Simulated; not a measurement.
A computed series for Nb2AlC: element substitutions

Take Nb₂AlC (space group P6_3/mmc, No. 194; a = 3.0928 Å, c = 13.8472 Å; a cell from a computed database, its experimental status unchecked) as the base.

Each row replaces one element on all its sites; cell and atoms are relaxed.

Computed with PBEsol, scalar-relativistic without spin-orbit coupling.

| variant | c/a ratio | shortest interatomic distance |
|---|---|---|
| base | 4.477 | 2.168 Å |
| C → Pb | 6.125 | 2.835 Å |
| Nb → Si | 4.364 | 2.054 Å |
| Nb → Mo | 4.477 | 2.102 Å |

Stability against distortions was not tested. As relaxed here, Nb2AlPb, AlSi2C and AlMo2C are hypothetical phases, not in the database extracts checked. All final runs are without spin polarisation. Nb2AlPb changed shape or symmetry markedly on relaxing and may have left the parent's structure type. Nb2AlPb has a high density of states at the Fermi level and may be magnetic at this level.
